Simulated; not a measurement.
The complex Cu vacancy + Ag on the Cu site in fcc Cu (the Cu site; Cu 2.57 Å away) and its isolated parts, neutral cells.

Method: PBE, PAW (plane waves to 420 eV). Set-up: 32-site cell; 6×6×6 shifted k-points; no Hubbard U; energies good to tenths of an eV; the relaxation kept the symmetry of the starting site.

| defect | charge | E_f, elements as references (eV) |
|---|---|---|
| Cu vacancy | 0 | 1.11 |
| Ag on the Cu site | 0 | 0.48 |
| Cu vacancy + Ag on the Cu site | 0 | 1.43 |

Binding energy, the parts less the complex: 1.11 + 0.48 − (1.43) = 0.16 eV, within the error of this cell, so no clear binding.
